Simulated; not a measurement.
By hand: surface energy of the Ga2O3(100) slab, the mean of its two faces

This concerns the surface energy of the Ga2O3(100) slab, the mean of its two faces. Reaction: 4 Ga2O3 (C2/m) → cell A.

A: a slab of Ga2O3 (C2/m) cut along (100), 20 atoms, rectangular cell of 3.08 × 5.88 Å (18.1 Å²), symmetry P2₁/m, 10.2 Å thick under 16 Å of vacuum, in-plane vectors held at the crystal's; planes from bottom to top: GaO2 | Ga | O2 | Ga | GaO2 × 2 | Ga | O2 | Ga | GaO2; all atoms within 0.5 Å of the crystal's sites, so no reconstruction; spin state with PBE: run without spin.

Method: PAW, neutral cells at 0 K with nuclei at rest, on structures from PBE. The program runs with its PAW set soft_1. Other levels take these structures. The lattices are those relaxed with PBE, so at other levels the solids can be strained, which adds to the spread. Larger cells are relaxed from a start prepared with the learned potential CHGNet till forces fall under 0.03 eV/Å, which some starts already meet. A dispersion term (D3(BJ), or D4 for r2SCAN) was computed beside these levels and is taken off wherever the name lacks it.

Total energies of the cells in eV, at zero smearing width. They compare only within one column; the weights balance every element.

```
cell                atoms  weight           PBE        PBEsol
------------------  -----  ------  ------------  ------------
A: Ga2O3(100) slab     20      +1  -37079.29336  -36682.14175
Ga2O3 (C2/m)           10      −2  -18540.16874  -18341.78613
```

PBE: (-37079.29336) − 2 × (-18540.16874) = 1.0441 eV; dividing by 2 × 18.121 Å² and converting at 16.022 J/m² per eV/Å² gives 0.46 J/m².

PBEsol: (-36682.14175) − 2 × (-18341.78613) = 1.4305 eV; dividing by 2 × 18.121 Å² and converting at 16.022 J/m² per eV/Å² gives 0.63 J/m².
